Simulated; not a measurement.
Data:

```
BP
1.0
    0.00000     2.29569     2.10896
    2.29569     0.00000     2.10896
    2.29569     2.29569     0.00000
B P
1 1
Direct
  0.00000   0.00000   0.00000
  0.25000   0.25000   0.25000
```

Level of theory: PBE with spin-orbit coupling, rigid bands (plane waves, PAW). Condition of this run: uniaxial stress along [001] of 20 GPa (compression positive) (the target of the relaxation). Geometry: cell and atoms relaxed with PBEsol, then loaded as said.

Q: Is this a good metal at this level?

A: No. No gap is resolved, and few carriers conduct, as in a semimetal or a zero-gap semiconductor. N(E_F) is about 0.02 states/eV a cell at 300 K and the Drude plasma energy along the best axis is about 0.4 eV, far under that of a simple or noble metal. Both values are rough, since the bands barely overlap: on the 18×18×18 k-mesh they do, but every second point of it alone shows a gap.
